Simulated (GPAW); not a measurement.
A self-consistent single point of LiZn₂CrO₄ (I4/mmm, 8 atoms in the cell) with GPAW

Computed with PBEsol, GPAW PAW datasets PBEsol (made by gpaw-setup) (plane waves; GPAW).

Input as run:

```python
from ase import Atoms
from ase.units import GPa
from gpaw import GPAW, PW, FermiDirac

atoms = Atoms(['Li', 'Zn', 'Zn', 'Cr', 'O', 'O', 'O', 'O'],
              cell=[[-2.087280, 2.087280, 4.436770],
                    [2.087280, -2.087280, 4.436770],
                    [2.087280, 2.087280, -4.436770]],
              scaled_positions=[[0.000000, 0.000000, 0.000000],
                                [0.250000, 0.750000, 0.500000],
                                [0.750000, 0.250000, 0.500000],
                                [0.500000, 0.500000, 0.000000],
                                [0.000000, 0.500000, 0.500000],
                                [0.500000, 0.000000, 0.500000],
                                [0.273760, 0.273760, 0.000000],
                                [0.726240, 0.726240, 0.000000]],
              pbc=True)

atoms.set_initial_magnetic_moments([0.0, 0.0, 0.0, 3.0, 0.0, 0.0, 0.0, 0.0])

calc = GPAW(spinpol=True,
            mode=PW(950),
            xc='PBEsol',
            kpts=(5, 5, 5),
            occupations=FermiDirac(0.01),
            nbands=-6,
            convergence={'bands': -4},
            symmetry={'symmorphic': False, 'tolerance': 0.0005},
            maxiter=120)

atoms.calc = calc

energy = atoms.get_potential_energy()
print('Energy (eV):', round(energy, 6))
forces = atoms.get_forces()
print('Forces (eV/Ang):')
print(forces.round(5))
stress = atoms.get_stress()
print('Stress (GPa, Voigt):', (stress / GPa).round(4))
```

Log, with long lists cut:

```
Input parameters:
  convergence: {bands: -4}
  kpts: [5 5 5]
  maxiter: 120
  mode: {ecut: 950.0,
         name: pw}
  nbands: -6
  occupations: {fixmagmom: False,
                name: fermi-dirac,
                width: 0.01}
  spinpol: True
  symmetry: {symmorphic: False,
             tolerance: 0.0005}
  xc: PBEsol

species:
  Li:
    name: Lithium
    Z: 3.0
    valence: 1
    core: 2
    charge: 0.0
    file: Li.PBEsol.gz

    # Using partial waves for Li as LCAO basis

  Zn:
    name: Zinc
    Z: 30.0
    valence: 12
    core: 18
    charge: 0.0
    file: Zn.PBEsol.gz

    # Using partial waves for Zn as LCAO basis

  Cr:
    name: Chromium
    Z: 24.0
    valence: 6
    core: 18
    charge: 0.0
    file: Cr.PBEsol.gz

    # Using partial waves for Cr as LCAO basis

  O:
    name: Oxygen
    Z: 8.0
    valence: 6
    core: 2
    charge: 0.0
    file: O.PBEsol.gz

    # Using partial waves for O as LCAO basis

Reference energy: -134535.518950  # eV

Spin-polarized calculation.
Initial magnetic moment: 3.000000

Convergence criteria:
 Maximum [total energy] change in last 3 cyles: 0.0005 eV / valence electron
 Maximum integral of absolute [dens]ity change: 0.0001 electrons / valence electron
 Maximum integral of absolute [eigenst]ate change: 4e-08 eV^2 / valence electron
 Maximum number of scf [iter]ations: 120

Symmetries present (total): 16
Symmetries with fractional translations: 0
125 k-points: 5 x 5 x 5 Monkhorst-Pack grid
18 k-points in the irreducible part of the Brillouin zone
       k-points in crystal coordinates                weights
   0:     0.00000000    0.00000000    0.00000000          1/125
   1:     0.20000000   -0.20000000    0.00000000          4/125
   2:     0.20000000   -0.20000000    0.20000000          4/125
   [... 7 lines left out ...]
          ...
  17:     0.40000000    0.40000000    0.40000000          8/125

Wave functions: Plane wave expansion
  Cutoff energy: 950.000 eV
  Number of coefficients (min, max): 5119, 5158
  Pulay-stress correction: 0.000000 eV/Ang^3 (de/decut=0.000000)

Occupation numbers: Fermi-Dirac:
  width: 0.0100  # eV

Eigensolver

Densities:
  Coarse grid: 40*40*40 grid
  Fine grid: 80*80*80 grid
  Total Charge: 0.000000

Density mixing:
  Method: difference
  Backend: pulay
  Linear mixing parameter: 0.05
  old densities: 5
  Damping of long wavelength oscillations: 50

Hamiltonian:
  XC and Coulomb potentials evaluated on a 80*80*80 grid
  External potential:
    NoExternalPotential

XC parameters: PBEsol with 2 nearest neighbor stencil

Number of atoms: 8
Number of atomic orbitals: 47
Number of bands in calculation: 35
Number of valence electrons: 55
Bands to converge: 31

Density initialized from atomic densities
  35 bands from LCAO basis set

Atomic positions and initial magnetic moments

Positions:
   0 Li     0.000000    0.000000    0.000000    ( 0.0000,  0.0000,  0.0000)
   1 Zn     2.087280    0.000000    2.218385    ( 0.0000,  0.0000,  0.0000)
   2 Zn     0.000000    2.087280    2.218385    ( 0.0000,  0.0000,  0.0000)
   3 Cr     0.000000    0.000000    4.436770    ( 0.0000,  0.0000,  3.0000)
   4 O      2.087280    0.000000    0.000000    ( 0.0000,  0.0000,  0.0000)
   5 O      0.000000    2.087280    0.000000    ( 0.0000,  0.0000,  0.0000)
   6 O      0.000000   -0.000000    2.429220    ( 0.0000,  0.0000,  0.0000)
   7 O     -0.000000    0.000000    6.444320    ( 0.0000,  0.0000,  0.0000)

Unit cell:
           periodic     x           y           z      points  spacing
  1. axis:    yes   -2.087280    2.087280    4.436770    40     0.0944
  2. axis:    yes    2.087280   -2.087280    4.436770    40     0.0944
  3. axis:    yes    2.087280    2.087280   -4.436770    40     0.0738

  Lengths:   5.329015   5.329015   5.329015
  Angles:  133.881587 133.881587  67.273017

Effective grid spacing dv^(1/3) = 0.1065

     iter     time        total  log10-change:  magmom
                         energy   eigst   dens
iter:   1 --:--:--   -53.808989   +0.86           +2.9863
iter:   2 --:--:--   -53.310594   +0.19  -0.98    +2.9959
iter:   3 --:--:--   -50.629450   -0.42  -1.04    +3.0003
iter:   4 --:--:--   -50.380260   -0.94  -1.32    +3.0000
iter:   5 --:--:--   -50.627153   -0.72  -1.42    +2.9999
iter:   6 --:--:--   -50.603734   -1.11  -1.85    +2.9973
iter:   7 --:--:--   -50.276357   -1.09  -1.81    +2.9869
iter:   8 --:--:--   -50.239029   -2.06  -2.16    +2.9924
iter:   9 --:--:--   -50.233657   -3.08  -2.44    +2.9976
iter:  10 --:--:--   -50.230761c  -3.14  -2.49    +2.9999
iter:  11 --:--:--   -50.230771c  -3.40  -2.59    +2.9995
iter:  12 --:--:--   -50.226559c  -3.41  -2.61    +2.9998
iter:  13 --:--:--   -50.226223c  -3.90  -2.83    +2.9999
iter:  14 --:--:--   -50.225728c  -4.17  -2.91    +3.0000
iter:  15 --:--:--   -50.225493c  -4.36  -3.07    +3.0000
iter:  16 --:--:--   -50.225448c  -5.13  -3.31    +3.0000
iter:  17 --:--:--   -50.225446c  -4.38  -3.43    +3.0000
iter:  18 --:--:--   -50.225339c  -5.04  -3.56    +3.0000
iter:  19 --:--:--   -50.225342c  -5.90  -3.91    +3.0000
iter:  20 --:--:--   -50.225342c  -5.97  -3.95    +3.0000
iter:  21 --:--:--   -50.225337c  -6.36  -4.20c   +3.0000
iter:  22 --:--:--   -50.225336c  -6.84  -4.25c   +3.0000
iter:  23 --:--:--   -50.225335c  -6.86  -4.33c   +3.0000
iter:  24 --:--:--   -50.225335c  -6.91  -4.38c   +3.0000
iter:  25 --:--:--   -50.225336c  -7.45c -4.42c   +3.0000

Converged after 25 iterations.

Dipole moment: (0.000000, -0.000000, -0.000000) |e|*Ang

Total magnetic moment: (0.000000, 0.000000, 3.000000)
Local magnetic moments:
   0 Li ( 0.000000,  0.000000,  0.001093)
   1 Zn ( 0.000000,  0.000000,  0.013565)
   2 Zn ( 0.000000,  0.000000,  0.013565)
   3 Cr ( 0.000000,  0.000000,  2.704923)
   4 O  ( 0.000000,  0.000000,  0.007474)
   5 O  ( 0.000000,  0.000000,  0.007474)
   6 O  ( 0.000000,  0.000000,  0.002308)
   7 O  ( 0.000000,  0.000000,  0.002308)

Energy contributions relative to reference atoms: (reference = -134535.518950)

Kinetic:        +39.276038
Potential:      -41.072973
External:        +0.000000
XC:             -49.496823
Entropy (-ST):   -0.000146
Local:           +1.068496
SIC:             +0.000000
--------------------------
Free energy:    -50.225409
Extrapolated:   -50.225336

Spin contamination: 0.104205 electrons
Showing only first 2 kpts
                      Up                     Down
 Kpt  Band  Eigenvalues  Occupancy  Eigenvalues  Occupancy
  0    25      4.22363    1.00000      4.22781    1.00000
  0    26      4.71454    1.00000      7.16508    0.00000
  0    27      5.31399    1.00000      7.71341    0.00000
  0    28      5.31400    1.00000      8.14094    0.00000

  1    25      4.26127    1.00000      4.31533    1.00000
  1    26      5.38291    1.00000      8.32297    0.00000
  1    27      5.53016    1.00000      8.41135    0.00000
  1    28      5.72076    1.00000      8.53906    0.00000

Fermi level: 6.29242

Gap: 0.067 eV
Transition (v -> c):
  (s=0, k=5, n=28, [0.40, -0.40, 0.00]) -> (s=0, k=15, n=29, [0.40, 0.40, -0.40])
Direct/indirect transitions are different
Direct gap: 0.906 eV
Transition at: (s=0, k=15, n=28, [0.40, 0.40, -0.40])
Energy (eV): -50.225336

Forces in eV/Ang:
  0 Li   -0.00000    0.00000    0.00000
  1 Zn    0.00000    0.00000    0.00000
  2 Zn    0.00000    0.00000    0.00000
  3 Cr    0.00000    0.00000   -0.00000
  4 O    -0.00000    0.00000    0.00000
  5 O     0.00000    0.00000   -0.00000
  6 O     0.00000   -0.00000    0.13900
  7 O     0.00000   -0.00000   -0.13900

Stress tensor:
     0.049378     0.000000    -0.000000
     0.000000     0.049378     0.000000
    -0.000000     0.000000     0.045950
Stress (GPa, Voigt): [ 7.9112  7.9112  7.362   0.     -0.      0.    ]
```

The run converged in 25 iterations. GPAW prints stress with tension positive.

The gap of 0.067 eV is taken between the points of the 5 × 5 × 5 mesh only. Band edges between these points could make it smaller or close it, so this run doesn't settle whether the crystal is a semiconductor or a metal in PBEsol.

The starting cell comes from a database of computed structures (which also holds hypothetical and non-ambient phases and stackings), without a prior relaxation at this level. With one magnetic atom in the cell only a parallel order is possible.

Cost on one core of a shared machine: roughly 8 min.
